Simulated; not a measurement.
MgO2H2 (P-3m1, No. 164) was calculated with PBE-D4 (PAW).

Settings: plane-wave cutoff 520 eV, 12×12×8 k mesh (along the axes of the cell as run), Fermi–Dirac smearing 0.01 eV, scalar-relativistic PAW data made under PBE.

Computed at the level's own relaxed cell.

```xyz
5
Lattice="1.5837 -2.7430 0.0000 1.5837 2.7430 0.0000 0.0000 0.0000 4.6732" Properties=species:S:1:pos:R:3 pbc="T T T"
Mg     0.0000     0.0000     0.0000
H      1.5837     0.9143     2.0087
H      1.5837    -0.9143     2.6645
O      1.5837     0.9143     1.0403
O      1.5837    -0.9143     3.6329
```

Problem. List the 11 lowest band energies at Γ above −25 eV (eV, relative to the valence band maximum), grouping those that round alike.

Solution. At Γ: -18.21, -16.95, -6.81, -3.22, -0.70 (×2), 0.00 (×2), 4.40, 8.35, 12.58.

Note: a distance lies near a switch of the dispersion term, which can move the cell.
